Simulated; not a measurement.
Starting structure for a constructed model of the (111) surface of fcc Pd, a pseudomorphic layer of Cu in the host's stacking (bottom of the slab: a bare face, its two planes held).

```yaml
crystal:
  lattice:
    - [2.78861, 0.00000, 0.00000]
    - [-1.39431, 2.41501, 0.00000]
    - [0.00000, 0.00000, 30.00000]
  atoms:
    - { symbol: Pd, position: [0.33333, 0.66667, 0.27147] }
    - { symbol: Pd, position: [0.66667, 0.33333, 0.34737] }
    - { symbol: Pd, position: [0.00000, 0.00000, 0.42326] }
    - { symbol: Pd, position: [0.33333, 0.66667, 0.49916] }
    - { symbol: Pd, position: [0.66667, 0.33333, 0.57505] }
    - { symbol: Pd, position: [0.00000, 0.00000, 0.65095] }
    - { symbol: Cu, position: [0.33333, 0.66667, 0.72853] }
```

The numbers are results of PBE (plane waves to 420 eV, PAW), not measurements.

Model: 7-atom slab, 13.7 Å thick at the start, 15x15x1 mesh, Fermi-Dirac 0.1 eV, dipole correction, 2 atoms held, the rest relaxed; start symmetry kept, larger cells not searched; no spin, no spin-orbit, no U. Held atoms (counted from 1): 1, 2.

**Question.** Which atoms move most when this structure relaxes, how far, and what energy is gained?

**Answer.** the energy falls by 0.13 eV. In PBE it is, or lies within 0.01 eV a 1x1 cell of, the lowest of the 2 structures of its composition computed so far; larger cells were not tried. Moves over a fifth of the largest (Å, atoms counted from 1):

```json
[
 {"atom": "Cu7", "Δx": "0.00", "Δy": "0.00", "Δz": "-0.25"}
]
```

Path of the relaxation:

| step | E − E_final (eV) | largest force component (eV/Å) |
|---|---|---|
| 1 | 0.128 | 0.869 |
| 2 | 0.004 | 0.201 |
| 3 | 0.000 | 0.044 |
| 4 | 0.000 | 0.004 |
